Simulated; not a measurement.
Starting structure for the (221) surface of rock-salt NaCl in its 1x1 cell (cut with top plane Cl + Na, bottom plane Cl + Na), outermost plane spacing 0.95 Å in the ideal cut.

```yaml
crystal:
  lattice:
    - [4.02871, 0.00000, 0.00000]
    - [0.00000, 12.08612, 0.00000]
    - [0.00000, 0.00000, 27.50000]
  atoms:
    - { symbol: Cl, position: [0.00000, 0.22222, 0.29282] }
    - { symbol: Na, position: [0.50000, 0.72222, 0.29282] }
    - { symbol: Cl, position: [0.50000, 0.94444, 0.32735] }
    - { symbol: Na, position: [0.00000, 0.44444, 0.32735] }
    - { symbol: Cl, position: [0.00000, 0.66667, 0.36188] }
    - { symbol: Na, position: [0.50000, 0.16667, 0.36188] }
    - { symbol: Cl, position: [0.50000, 0.38889, 0.39641] }
    - { symbol: Na, position: [0.00000, 0.88889, 0.39641] }
    - { symbol: Cl, position: [0.00000, 0.11111, 0.43094] }
    - { symbol: Na, position: [0.50000, 0.61111, 0.43094] }
    - { symbol: Cl, position: [0.50000, 0.83333, 0.46547] }
    - { symbol: Na, position: [0.00000, 0.33333, 0.46547] }
    - { symbol: Cl, position: [0.00000, 0.55556, 0.50000] }
    - { symbol: Na, position: [0.50000, 0.05556, 0.50000] }
    - { symbol: Cl, position: [0.50000, 0.27778, 0.53453] }
    - { symbol: Na, position: [0.00000, 0.77778, 0.53453] }
    - { symbol: Cl, position: [0.00000, 0.00000, 0.56906] }
    - { symbol: Na, position: [0.50000, 0.50000, 0.56906] }
    - { symbol: Cl, position: [0.50000, 0.72222, 0.60359] }
    - { symbol: Na, position: [0.00000, 0.22222, 0.60359] }
    - { symbol: Cl, position: [0.00000, 0.44444, 0.63812] }
    - { symbol: Na, position: [0.50000, 0.94444, 0.63812] }
    - { symbol: Cl, position: [0.50000, 0.16667, 0.67265] }
    - { symbol: Na, position: [0.00000, 0.66667, 0.67265] }
    - { symbol: Cl, position: [0.00000, 0.88889, 0.70718] }
    - { symbol: Na, position: [0.50000, 0.38889, 0.70718] }
```

All values below come from PBE (plane waves to 420 eV, PAW).

Model: 26-atom slab, Cl13Na13, 11.4 Å thick at the start, 6x2x1 mesh, Fermi-Dirac 0.025 eV, dipole correction, all atoms relaxed; start symmetry kept, larger cells not searched; no spin, no spin-orbit, no U.

Q: Which atoms move most when this structure relaxes, how far, and what energy is gained?

A: the energy falls by 1.97 eV; 2 Cl–Na bonds broke. Moves over a fifth of the largest (Å, atoms counted from 1):

| atom | Δx | Δy | Δz |
|---|---|---|---|
| Na6 | 0.00 | -0.08 | -0.55 |
| Na22 | 0.00 | 0.08 | 0.55 |
| Cl5 | 0.00 | -0.32 | -0.43 |
| Cl21 | 0.00 | 0.32 | 0.43 |
| Na4 | 0.00 | -0.34 | 0.33 |
| Na24 | 0.00 | 0.34 | -0.33 |
| Na2 | 0.00 | 0.19 | 0.26 |
| Na26 | 0.00 | -0.19 | -0.26 |
| Cl1 | 0.00 | 0.23 | -0.09 |
| Na8 | 0.00 | 0.25 | -0.04 |
| Na20 | 0.00 | -0.25 | 0.04 |
| Cl25 | 0.00 | -0.23 | 0.09 |
| Cl7 | 0.00 | 0.03 | 0.19 |
| Cl11 | 0.00 | -0.09 | -0.17 |
| Cl15 | 0.00 | 0.09 | 0.17 |
| Cl19 | 0.00 | -0.03 | -0.19 |
| Na12 | 0.00 | -0.08 | 0.11 |
| Na16 | 0.00 | 0.08 | -0.11 |

Path of the relaxation:

| step | E − E_final (eV) |
|---|---|
| 1 | 1.971 |
| 2 | 0.616 |
| 3 | 0.149 |
| 4 | 0.028 |
| 5 | 0.004 |
| 6 | 0.001 |
| 7 | 0.000 |
